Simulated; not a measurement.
## Worked sum: formation energy of LiB6(CN)6 (Fm-3) from the elements

Consider the formation energy of LiB6(CN)6 (Fm-3) from the elements. Reaction: 6 B (R-3m) + Li (bcc) + 6 C (graphite) + 3 N2 (gas) → LiB6(CN)6 (Fm-3). The sign is products less reactants. The value is per atom of the solid.

LiB6(CN)6 (Fm-3), 38 atoms in the cell; this is a structure built by hand that this text hasn't matched to a measured one. LiB6(CN)6 is only the reduced formula: the boron forms B12 icosahedra, and the salt is Li2B12(CN)12. Conventional cell: a = b = c = 13.367 Å, α = β = γ = 90.00°.

The program with PAW potentials; structures come from PBE+D3(BJ) relaxations, nuclei static, no net charge. The program runs with its PAW set soft_1. Other levels take these structures. The lattices are those relaxed with PBE+D3(BJ), so at other levels the solids can be strained. Larger cells are relaxed from a start prepared with the learned potential CHGNet, on a coarser mesh till forces fall under 0.03 eV/Å, which some starts already meet. A dispersion term (D3(BJ), or D4 for r2SCAN) was computed beside these levels and is taken off wherever the name lacks it. Space groups of crystals are read within 0.01 Å.

Total energies of the cells in eV, at zero smearing width. They compare only within one column; the weights balance every element.

```json
[
 {"cell": "LiB6(CN)6 (Fm-3)", "atoms": "38", "weight": "+1", "PBE": "-9893.90202"},
 {"cell": "B (R-3m)", "atoms": "12", "weight": "−1", "PBE": "-1870.96419"},
 {"cell": "Li (bcc)", "atoms": "1", "weight": "−2", "PBE": "-204.67839"},
 {"cell": "C (graphite)", "atoms": "4", "weight": "−3", "PBE": "-1003.71747"},
 {"cell": "N2 (gas)", "atoms": "2", "weight": "−6", "PBE": "-768.03289"}
]
```

PBE: (-9893.90202) − (-1870.96419) − 2 × (-204.67839) − 3 × (-1003.71747) − 6 × (-768.03289) = 5.769 eV; dividing by 38 atoms gives 0.15 eV/atom.

What follows from the PBE value: A formula unit of LiB6(CN)6 has 19 atoms, so it forms with 0.1518 × 19 = 2.884 eV, or 278.3 kJ/mol at 96.485 kJ/mol per eV.
